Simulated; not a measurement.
**Point defect B on the Si site + 1 H in metastable 2H silicon carbide**

Level of theory: PBE, PAW (plane waves to 420 eV). Details: 96-site cell; 2×2×2 shifted k-points; start: the Si site; H antibonding at the neighbour; not converged in cell size; flagged in the runs: a host whose relaxation on this sampling wasn't shown to rest.

Neighbours after relaxation, in Å: of the B atom: C 1.64, C 1.64, C 1.65, C 2.69, Si 2.74, Si 2.74; of the H atom: C 1.11, Si 1.98, Si 2.05, Si 2.05, C 2.15, C 2.15.

Formation energies E_f are those of the neutral cell. Chemical conditions: C-rich (Δμ(Si) = -0.40 eV, Δμ(H) = -0.32 eV, Δμ(B) = -0.13 eV, bounded by CH4 molecule, B4C (Cm); only phases computed here count, gases as isolated molecules at 0 K); Si-rich (Δμ(Si) = 0.00 eV, Δμ(H) = -0.22 eV, Δμ(B) = -0.025 eV, bounded by CH4 molecule, B4C (Cm); only phases computed here count, gases as isolated molecules at 0 K). Reference phases: B: alpha boron, H: H2 molecule in a box, Si: silicon.

```json
[
 {"charge": "0", "moment (μB)": "not spin-polarised", "largest move off a lattice site (Å)": "0.44", "E_f, C-rich (eV)": "2.64", "E_f, Si-rich (eV)": "2.84"}
]
```

Not the lowest form: the same atoms on another site or from another start ended lower, by 0.97 eV at charge 0. The formation energies above are those of this configuration alone.

Flagged in the runs: a host whose relaxation on this sampling wasn't shown to rest.
